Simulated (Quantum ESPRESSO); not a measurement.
## Habitual settings against a tight run: the (100) slab of CsPbBr3 (cut from a parent of space group no. 221; 10 atoms in the cell)

Self-consistent single point.

```yaml
crystal:
  lattice:
    - [5.85940, 0.00000, 0.00000]
    - [0.00000, 5.85940, 0.00000]
    - [0.00000, 0.00000, 24.92290]
  atoms:
    - { symbol: Cs, position: [0.00000, 0.00000, 0.44033] }
    - { symbol: Cs, position: [0.00000, 0.00000, 0.67901] }
    - { symbol: Pb, position: [0.50000, 0.50000, 0.32099] }
    - { symbol: Pb, position: [0.50000, 0.50000, 0.55967] }
    - { symbol: Br, position: [0.50000, 0.00000, 0.32099] }
    - { symbol: Br, position: [0.50000, 0.50000, 0.44033] }
    - { symbol: Br, position: [0.00000, 0.50000, 0.32099] }
    - { symbol: Br, position: [0.50000, 0.00000, 0.55967] }
    - { symbol: Br, position: [0.50000, 0.50000, 0.67901] }
    - { symbol: Br, position: [0.00000, 0.50000, 0.55967] }
```

Method: PBE, PseudoDojo standard norm-conserving (PBE) pseudopotentials (plane waves; Quantum ESPRESSO).

Base settings: ecutwfc = 65 Ry; occupations = smearing; smearing = methfessel-paxton; degauss = 0.019992 Ry; potentials = {Cs: Cs.upf, Pb: Pb.upf, Br: Br.upf}; K_POINTS = automatic 3 3 1 0 0 0; conv_thr = 1e-10 Ry; mixing_beta = 0.2.

Tight run (finer mesh or higher cutoff; not a proven limit): ecutwfc: 65 Ry → 91 Ry; conv_thr: 1e-10 Ry → 7.3e-11 Ry; K_POINTS: automatic 3 3 1 0 0 0 → automatic 5 5 1 0 0 0. It gave top of the valence band (on the code's own zero) -1.17 eV; gap on the k-point mesh 2.50 eV; pressure averaged over the cell with its vacuum 0.24 GPa; largest force (vector length) 0.487 eV/Å.

Quick runs, as changes from the base:
- A: the base itself
- B: ecutwfc: 65 Ry → 39 Ry; degauss: 0.019992 Ry → 0.036749 Ry; conv_thr: 1e-10 Ry → 7.3e-06 Ry
- C: ecutwfc: 65 Ry → 32 Ry; smearing: methfessel-paxton → marzari-vanderbilt; degauss: 0.019992 Ry → 0.036749 Ry; conv_thr: 1e-10 Ry → 7.3e-05 Ry; K_POINTS: automatic 3 3 1 0 0 0 → automatic 4 4 1 0 0 0
- D: ecutwfc: 65 Ry → 39 Ry; smearing: methfessel-paxton → gaussian; degauss: 0.019992 Ry → 0.036749 Ry; K_POINTS: automatic 3 3 1 0 0 0 → automatic 1 1 1 0 0 0

Dashes: gap of D, left out as unsure on this mesh or at this smearing.

Gaps are read on each run's own mesh, which may miss the band edges.

The count of work is k-points × plane waves × bands × iterations; it is no time. Core times come from one kind of shared machine and are given to one figure; runs under 30 s give none.

The starting cell comes from a database of computed structures (which also holds hypothetical and non-ambient phases and stackings), without a prior relaxation at this level. The slab is cut from that crystal, and its faces are unrelaxed. Its lattice was rescaled in the plane by a random factor within 2.5 % of one. Spin-orbit coupling is off. Spin polarisation is off, though cut faces can carry moments; a gap of a slab can lie between surface states. The two faces of this cut differ, and no dipole correction was used.

```csv
run,energy less tight (meV/atom),largest miss in a force vector (eV/Å),gap on the mesh less tight (eV),count of work / tight,core time / tight (rough)
A,-15.7,0.034,0.593,0.28,0.2
B,71.4,0.044,0.588,0.079,0.07
C,717.5,0.062,-0.542,0.091,0.09
D,-426.1,0.217,–,0.047,0.05
```

Among the runs at the tight run's level, the energy misses run from 15.7 to 717.5 meV/atom.

Left out of this page: 2 runs of the series outside the window shown, repeating another row's setting, or not comparable.
